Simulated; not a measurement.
**LiNbO3, pressure series**

Consider the paraelectric, high-temperature phase of LiNbO$_{3}$ (space group R-3c, No. 167; a = 5.182 Å, c = 13.648 Å (hexagonal axes)).

Cell and atoms are relaxed at each pressure within this centrosymmetric structure. The ferroelectric ground state at ambient pressure is the polar R3c phase, which is not treated here.

Calculations: PBEsol (PAW; 420 eV plane waves; no spin-orbit coupling).

| P (GPa) | V (Å³/atom) |
|---|---|
| -2.00 | 10.725 |
| -1.00 | 10.652 |
| 0.30 | 10.563 |
| 0.69 | 10.534 |
| 1.50 | 10.480 |
| 3.00 | 10.384 |
| 5.00 | 10.264 |
| 7.50 | 10.124 |
| 10.00 | 9.993 |

Problem. Fit a third-order Birch–Murnaghan equation of state.

Solution. Least squares on P(V) = (3B₀/2)[(V₀/V)^(7/3) − (V₀/V)^(5/3)]·[1 + (3/4)(B₀′ − 4)((V₀/V)^(2/3) − 1)] gives V₀ = 10.58 Å³/atom, B₀ = 152 GPa and B₀′ = 4.8.

Load acts through the strain it causes; cell and atoms are relaxed under it. No phonon test of stability was made. No other phases were tried under pressure.
